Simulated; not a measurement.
We consider L1₂ (Cu3Au-type) Pt3Co, described by BLYP (plane waves, PAW).

Settings: plane-wave cutoff 520 eV, 14×14×14 k mesh, Fermi–Dirac smearing 0.05 eV, spin-polarised with parallel moments, scalar-relativistic PAW data made under PBE.

Computed at the level's own relaxed cell.

Q: What does this level give for the pressure derivative B′ of the bulk modulus, volume per atom, bulk modulus and lattice parameter a?

A: 
pressure derivative B′ of the bulk modulus: 5.4
volume per atom: 15.56 Å³/atom
bulk modulus: 184 GPa
lattice parameter a: 3.963 Å

The run finds no gap.

Note: the cell is over a tenth larger than the published one: the level's own overestimate first of all, though another phase or state, or a fault of the published cell, is possible.

Spin–orbit coupling is not included.

Computing time: roughly 15 core-minutes.

The program is a quantum-chemistry and plane-wave code.
